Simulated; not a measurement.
Base system: Nb in the bcc (W type) structure (space group Im-3m, No. 229; a = 3.273 Å; relaxed with 0.1 eV smearing). Axes: x, y, z lie along the cube axes.

Level of theory: PBEsol (PAW; 420 eV plane waves; scalar-relativistic without spin-orbit coupling), earlier PAW set.

Now apply this change: tensor shear ε_xz = +2.53 % (engineering shear γ = 0.0506); the atoms relax in the strained cell.

**Question.** Predict the stress tensor and what it implies for the stiffness.

**Answer.** Stress of the strained cell less that of the base (GPa, compression positive):
```
    0.0     0.0    -0.8
    0.0     0.4     0.0
   -0.8     0.0     0.0
```

Then −Δσ/γ with γ = 2ε = 0.0506 gives secant stiffness values (nonlinear terms included at this strain): C55 ≈ 16 GPa.

No phonon test of stability was made. All final runs are without spin polarisation.
